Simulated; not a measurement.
Consider Pt in the fcc (Cu type) structure (space group Fm-3m, No. 225; a = 3.972 Å; relaxed with 0.1 eV smearing). Axes: x, y, z lie along the cube axes.

Calculations: PBE, no spin-orbit coupling.

Base values:

- Shortest interatomic distance: 2.809 Å

Perturbation: the cell is compressed by 1.50 % along z with no lateral relaxation; the atoms relax in the strained cell.

Problem. What happens to the shortest interatomic distance and energy relative to the base?

Solution. The shortest interatomic distance shrinks by 0.021 Å, from 2.809 Å to 2.788 Å; the energy rises by 3.5 meV/atom.

Stability against distortions was not tested. The final runs are not spin-polarised.
